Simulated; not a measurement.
## A Au slab with (110) faces (11 atoms a cell, 11 planes), at the in-plane lattice given

Method: PBE (plane waves to 420 eV, PAW).

Slab: 11 atoms; k 7x10x1, smearing 0.1 eV, dipole-corrected; all atoms relaxed; start symmetry kept, larger cells not searched; no spin, no spin-orbit, no U.

End structure:

```xyz
11
Lattice="4.0800 0.0000 0.0000 0.0000 2.8850 0.0000 0.0000 0.0000 31.5000" Properties=species:S:1:pos:R:3 pbc="T T T"
Au     0.0000     0.0000     7.7149
Au     2.0400     1.4425     9.0673
Au     0.0000     0.0000    10.6801
Au     2.0400     1.4425    12.1630
Au     0.0000     0.0000    13.6959
Au     2.0400     1.4425    15.2125
Au     0.0000     0.0000    16.7291
Au     2.0400     1.4425    18.2620
Au     0.0000     0.0000    19.7449
Au     2.0400     1.4425    21.3577
Au     0.0000     0.0000    22.7101
```

- work function of the top face: 4.98 eV
- energy released by relaxation from evenly spaced planes: 0.22 eV a cell (both faces, and strain relief inside: the in-plane lattice is shorter than PBE's own for gold, so the inner planes move apart)
- cost: very roughly 8 core-minutes
